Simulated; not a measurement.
A run: BN with a change (uniaxial strain ε_xx = +1.20 %); DFT with PBE, PAW potentials and a 420 eV plane-wave cutoff, without spin-orbit coupling.

Input:

Input:
```yaml
crystal:
  lattice:
    - [2.5851769716, 0, 0]
    - [-1.2925884858, 2.212281552, 0]
    - [0, 0, 4.2245556439]
  atoms:
    - { symbol: B, position: [0.3333333333, 0.6666666667, 0.0001888335] }
    - { symbol: B, position: [0.6666666667, 0.3333333333, 0.5001888335] }
    - { symbol: N, position: [0.3333333333, 0.6666666667, 0.3748111665] }
    - { symbol: N, position: [0.6666666667, 0.3333333333, 0.8748111665] }
basis: { ecutwfc: 420, ecutrho_ratio: 4, xc_grid: 2, fft_grid_basis: typed }
kpoints: { mp_grid: { grid: [15, 15, 8] } }
hamiltonian:
  xc: pbe
  dispersion: none
  pseudopotentials: { kind: paw }
scf: { occupations: { method: fermi_dirac, width: 0.05 }, convergence: { dr2_threshold: 0.0000000004 } }
relax: { f_tol: 0.005, max_steps: 50 }
output: { forces: true, stress: true }
checkpoint: { write: state.ck, write_every: 1000 }
```

Output (explanatory and most iteration lines left out):

```
Relaxation: its limit of steps is 50 (relax.max_steps)
Pseudopotential: B, paw, valence charge 3
Pseudopotential: N, paw, valence charge 5
Crystal: 4 atoms, lattice volume = 24.161 Å³
Basis set: ecut = 420 eV, 465 PW (Γ), exchange–correlation on 36×36×60 points (8 copies of the dense FFT grid, shifted against one another)
Bands: 12, of which v1, the nominal top of the filled ones, is band 8 counted from 1 (7 counted from 0)
Symmetry: 4 space group operations
Space group: Cmc21 (ITA 36), of the structure as read, at distance tolerance 2.9e-5 Å
k-points: 320 of 1800 (time reversal used)
Functional: x = pbe(κ = 0.804, μ = 0.2195149727645171), c = pbe(β = 0.06672455060314922)
SCF iter   1: F=—  HF=-1084.472905 eV  |F-HF|=—  |Δ(HF+E_count)|=         —  Δρ=2.55e-3  dr2=8.14e-4  ethr=1.77e-3  ⟨swp⟩=5.2  Hψ=20308  notcnv=0
SCF iter   2: F=—  HF=-1084.473048 eV  |F-HF|=—  |Δ(HF+E_count)|=   1.43e-4  Δρ=9.33e-4  dr2=1.02e-4  ethr=5.09e-6  ⟨swp⟩=2.2  Hψ=8875  notcnv=0
SCF 1 converged in 6 iterations: F = -1084.473189 eV  dr2 = 6.39e-11
relax step   1: F+E_penalty+E_count = -1084.47318869 eV  Δ(F+E_penalty+E_count) = +0.000e0 eV  max|allowed force component| = 4.628e-2 eV/Å  Δτ_max = 0.0000 Å  (6 SCF iters, accepted)
Crystal: 4 atoms, lattice volume = 24.161 Å³
SCF iter   1: F=—  HF=-1084.473260 eV  |F-HF|=—  |Δ(HF+E_count)|=         —  Δρ=3.76e-4  dr2=1.74e-5  ethr=1.08e-7  ⟨swp⟩=1.0  Hψ=15386  notcnv=0
SCF iter   2: F=—  HF=-1084.473259 eV  |F-HF|=—  |Δ(HF+E_count)|=   4.63e-7  Δρ=1.67e-4  dr2=2.53e-6  ethr=1.08e-7  ⟨swp⟩=2.0  Hψ=5899  notcnv=0
SCF 2 converged in 5 iterations: F = -1084.473259 eV  dr2 = 7.82e-11
relax step   2: F+E_penalty+E_count = -1084.47325921 eV  Δ(F+E_penalty+E_count) = -7.052e-5 eV  max|allowed force component| = 2.319e-2 eV/Å  Δτ_max = 0.0015 Å  (5 SCF iters, accepted)
Crystal: 4 atoms, lattice volume = 24.161 Å³
SCF iter   1: F=—  HF=-1084.473284 eV  |F-HF|=—  |Δ(HF+E_count)|=         —  Δρ=2.30e-4  dr2=8.68e-6  ethr=2.22e-7  ⟨swp⟩=2.0  Hψ=11524  notcnv=0
SCF iter   2: F=—  HF=-1084.473284 eV  |F-HF|=—  |Δ(HF+E_count)|=   4.97e-7  Δρ=8.90e-5  dr2=9.26e-7  ethr=5.43e-8  ⟨swp⟩=2.0  Hψ=8234  notcnv=0
SCF 3 converged in 4 iterations: F = -1084.473284 eV  dr2 = 3.02e-10
relax step   3: F+E_penalty+E_count = -1084.47328404 eV  Δ(F+E_penalty+E_count) = -2.484e-5 eV  max|allowed force component| = 2.828e-3 eV/Å  Δτ_max = 0.0007 Å  (4 SCF iters, accepted)
SCF converged after 4 iterations
Free energy (F): -1084.473284 eV
Internal energy: -1084.473284 eV  (E = F + TS)
E sigma→0 (E₀):  -1084.473284 eV
Fermi energy:    13.623455 eV
--- Forces (eV/Å), atoms counted from 1 ---
  atom   1  B      0.00000000    -0.00282763    -0.00079035
  atom   2  B      0.00000000     0.00282763    -0.00079035
  atom   3  N      0.00000000    -0.00173485     0.00079155
  atom   4  N      0.00000000     0.00173485     0.00079155
--- Stress (GPa, compression-positive) ---
      -10.639936       0.000000       0.000000
        0.000000      -1.494790       0.000000
        0.000000       0.000000      -0.682488
  P = ⅓ Tr σ = -4.2724 GPa (-42.724 kbar)
--- Relaxed structure (3 steps of the walk, 3 accepted, 0 SCFs on fresh bases) ---
  atoms:
    - { symbol: B, position: [0.33349161557331497, 0.66698323114663, 0.00014707597485179636] }
    - { symbol: B, position: [0.6665083844266848, 0.3330167688533697, 0.5001470759748516] }
    - { symbol: N, position: [0.3328326744416885, 0.6656653488833771, 0.37485292402514814] }
    - { symbol: N, position: [0.6671673255583113, 0.33433465111662264, 0.8748529240251481] }
```

Stability against distortions was not tested. The cell was made from BN in the wurtzite structure (space group P6_3mc, No. 186) by this change: uniaxial strain ε_xx = +1.20 %.
